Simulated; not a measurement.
A periodic model of amorphous Si$_{48}$:

```
CELL_PARAMETERS angstrom
      9.42363     0.34625     0.32299
      0.34625    10.57859     0.67397
      0.32299     0.67397     9.86865
ATOMIC_POSITIONS crystal
  Si 0.12568 0.54458 0.43668
  Si 0.65481 0.21643 0.06670
  Si 0.80972 0.66151 0.79996
  Si 0.67595 0.98588 0.77825
  Si 0.58433 0.78471 0.78339
  Si 0.36312 0.17749 0.86356
  Si 0.16952 0.97587 0.09966
  Si 0.59661 0.55268 0.29761
  Si 0.22706 0.00586 0.86206
  Si 0.55546 0.05276 0.97264
  Si 0.53724 0.86207 0.12962
  Si 0.60802 0.88060 0.35401
  Si 0.23923 0.14398 0.21524
  Si 0.10987 0.32304 0.65183
  Si 0.35070 0.80538 0.88420
  Si 0.88281 0.67649 0.01386
  Si 0.92354 0.97592 0.14555
  Si 0.86322 0.19009 0.19352
  Si 0.73951 0.48852 0.70443
  Si 0.53277 0.62357 0.65369
  Si 0.18469 0.34194 0.87785
  Si 0.21817 0.73201 0.72079
  Si 0.05488 0.13501 0.56912
  Si 0.27989 0.55735 0.17529
  Si 0.85595 0.91209 0.94084
  Si 0.97980 0.78669 0.68260
  Si 0.84614 0.80909 0.31069
  Si 0.32313 0.41312 0.55521
  Si 0.60063 0.37424 0.88262
  Si 0.51033 0.07334 0.43330
  Si 0.32216 0.53167 0.77488
  Si 0.84270 0.57648 0.32906
  Si 0.46950 0.21851 0.23401
  Si 0.01478 0.98313 0.75869
  Si 0.26117 0.81538 0.48089
  Si 0.03216 0.52425 0.16074
  Si 0.25782 0.04230 0.44859
  Si 0.30994 0.78177 0.12601
  Si 0.03085 0.75568 0.45838
  Si 0.86041 0.22605 0.43796
  Si 0.66161 0.14743 0.58290
  Si 0.90426 0.42367 0.52750
  Si 0.63376 0.65895 0.07465
  Si 0.06776 0.30621 0.11187
  Si 0.45690 0.54308 0.97513
  Si 0.50050 0.28910 0.69186
  Si 0.41445 0.40915 0.32564
  Si 0.48131 0.70430 0.43278
```

These are PBE, scalar-relativistic without spin-orbit coupling (plane waves to 420 eV, PAW) values and carry that method's errors. Neutral PBE cell, which sets pressure and energy at the relaxed geometry: sampling: a 2×2×2 Γ-centred mesh; Fermi-Dirac width 0.05 eV; no spin polarisation.

Preparation: random packing, a CHGNet melt and quench, and a DFT relaxation. The hot cell was widened where its pressure passed 15 GPa and brought back towards the set density. It is the lowest in DFT energy of 2 quenches. It is a model cell: composition and starting density were chosen by hand, and all elements were melted together. No dispersion term was used. Its density started from a set value of 2.15 and ended at 2.29 g/cm³. The simulated quench (nominally 290 K/ps over its main leg) is rapid and tends to freeze in more defects than a deposited or slowly cooled glass has. Values belong to this one cell and scatter from quench to quench. Volume and shape were free in the relaxation.

**Question.** Give the pressure, the energy against reference phases and the spacing of the highest filled and lowest empty levels.

**Answer.** 
- Pressure on a 2×2×2 Γ-centred mesh: 3.1 kbar
- Largest force and stress component on that mesh (the relaxation ran on one k-point at (1/4, 1/4, 1/4)): 0.26 eV/Å and 0.5 GPa
- Energy relative to silicon (lowest mix at this level among the phases computed, not always the ambient ones): 0.300 eV/atom
- Gap on a 2×2×2 Γ-centred mesh (PBE): within the smearing (under twice its width)

**Question.** At PBE and the zone centre, how localised are the states just below and above the Fermi level (participation number: the atoms over which a state spreads)?

**Answer.** The highest filled state is spread over 29.9 atoms' worth, largest on Si31, with weights by element (charge in smoothed Voronoi cells) Si 1.00. The lowest empty state is spread over 31.7 atoms' worth, largest on Si1, with weights by element (charge in smoothed Voronoi cells) Si 1.00.

The levels at the Fermi energy are partly filled. A closed spacing in one fast-quenched cell at PBE doesn't show the material to be a metal.

Bonds are counted up to Si-Si 2.70 Å.

A PBE run on the single k-point (1/4, 1/4, 1/4), started with 1 μB on atoms that lack a bond or may hold spare charge, lost its moments; other starts weren't tried.
